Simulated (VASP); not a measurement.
AlN: stress against strain

AlN (wurtzite, P6_3mc, 10.458 Å³/atom and stress up to 0.12 GPa in the relaxed cell, c along z) under a strain ε along c (axis z), the other axes held. PBEsol in VASP (plane waves, PAW), 600 eV, 12×12×6 Γ-centred mesh, Gaussian smearing 0.05 eV; ions are relaxed, or left where forces stay under 0.02 eV/Å, within the symmetry of each cell. Stress is positive for a compressed cell.

Here s stands for strain and y for stress zz.

| strain (%) | stress zz (GPa) |
|---|---|
| -1.50 | 5.18 |
| -1.00 | 3.41 |
| -0.50 | 1.64 |
| 0.00 | -0.12 |
| 0.50 | -1.92 |
| 1.00 | -3.70 |
| 1.50 | -5.48 |
| 3.00 | ? |

Question: Using a straight line, estimate the missing y at s = 3.00 from the other rows, showing the fit.

Answer: Means: s 0, y -0.141. About the means, the sum of products is -24.880 and the sum of squares of s is 7.0000; the slope is their ratio. Least squares gives y = -0.141 - 3.5543·s. Residuals (row less fit): -0.010, -0.003, 0.004, 0.021, -0.002, -0.005, -0.008; standard error 0.011 (degrees of freedom: 5). The slope gives the elastic constant C33 = 355.4 ± 0.4 GPa (± standard error of the fit, which holds the terms cut off). At the withheld row, y = -0.141 - 3.5543 × 3.0 = -10.804 GPa. The calculation gives -10.77 GPa, 0.034 GPa above the prediction (0.2 % of the range of y in the table). The row lies outside the fitted rows, so this is an extrapolation. From the scatter of the fitted rows alone, a prediction at this place has a standard error of 0.018 GPa, so the miss is 1.9 times that.

A polynomial of degree 2 through the 12 other runs of the series gives -10.85 there, so a quadratic term alone doesn't account for the miss; smooth terms of higher order aren't ruled out. Rows are the converged runs of the series near zero and its far end; series whose fitted rows scatter by over a few per cent of the range, as at a crossing or softening among them, aren't shown in this form, nor equations of state whose B0' disagrees with the runs' pressures. Most that stay on the fit to the last digits aren't either.
